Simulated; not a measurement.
Start of a relaxation of (Al,In)As alloy cell AlInAs2 (zinc blende start), prepared with a machine-learned potential:

```xyz
32
Lattice="-5.9600 5.9594 5.9602 5.9590 -5.9593 5.9592 5.9613 5.9607 -5.9602" Properties=species:S:1:pos:R:3 pbc="T T T"
In     5.9907     2.9595    -3.0075
In     5.9380    -0.0690     0.0160
Al     5.8880    -3.0149     2.9496
In     3.0014     5.9893    -2.9550
Al     0.0719     0.0274    -0.0690
In     2.9538     2.9577     0.0700
Al     3.0022     0.0229     2.9153
Al     5.9748     3.0497     3.0547
In     3.0479    -2.9986     5.9446
In    -0.0152     5.9806     0.0235
Al     0.0169     2.9589     2.9573
Al     3.0077     5.9765     3.0037
In    -0.0205     0.0308     5.9914
In     2.9601     2.9600     5.9282
Al    -3.0527     5.8854     2.9969
Al    -3.0030     3.0449     5.9417
As     1.5866    -1.3881     4.4002
As     7.3471     1.5919     1.5602
As     1.3920     4.3682    -1.5718
As    -1.4886     1.6838     4.4968
As     1.3885     1.3881     1.5627
As     4.4697     4.4700     1.6572
As     4.4789     1.4885     4.2985
As    -4.4691     4.4586     4.5011
As    -1.4891     4.4725     1.6616
As     1.6868     7.4495     1.4639
As     1.4914     4.4771     4.2962
As     4.5617    -4.5707     4.4023
As     1.4973     1.4954     7.6194
As     4.5661     4.5707    -4.5903
As     4.3703     1.3970    -1.5709
As     4.3729    -1.5851     1.5632
```

Level of theory: PBE (plane waves to 420 eV, PAW). Spin–orbit coupling is left out. Its k-point mesh 3×3×3, Fermi–Dirac width 0.01 eV.

Held fixed: nothing of the cell; free forces relaxed under 0.03 eV/Å.

### Question
What does it relax into, and how much energy is released?

### Answer
The energy falls by 0.079 eV, and the end has space group P1.

```xyz
32
Lattice="-5.9452 5.9439 5.9507 5.9429 -5.9444 5.9489 5.9484 5.9476 -5.9512" Properties=species:S:1:pos:R:3 pbc="T T T"
In     6.0053     2.9730    -3.0347
In     5.8940    -0.0522     0.0002
Al     5.9001    -3.0269     2.9775
In     2.9698     6.0042    -2.9757
Al     0.0413    -0.0030    -0.0399
In     2.9202     2.9216     0.0498
Al     2.9676    -0.0002     2.9295
Al     5.9399     3.0184     3.0186
In     3.0243    -2.9713     5.9489
In    -0.0037     5.9433     0.0007
Al    -0.0006     2.9850     2.9777
Al     3.0303     5.9406     2.9669
In    -0.0003     0.0536     5.9999
In     2.9687     2.9681     5.8961
Al    -3.0168     5.9013     3.0337
Al    -2.9648     3.0147     5.9554
As     1.5659    -1.3874     4.4150
As     7.3158     1.5911     1.5273
As     1.4058     4.3646    -1.5706
As    -1.4783     1.6694     4.4902
As     1.3680     1.3891     1.5702
As     4.4626     4.4426     1.6103
As     4.4608     1.4710     4.2950
As    -4.4600     4.4406     4.5019
As    -1.4903     4.4782     1.6516
As     1.6875     7.4074     1.4470
As     1.4899     4.4824     4.2967
As     4.5387    -4.5565     4.4113
As     1.5208     1.5026     7.6008
As     4.5311     4.5530    -4.5724
As     4.3842     1.4294    -1.5699
As     4.3754    -1.5822     1.5722
```
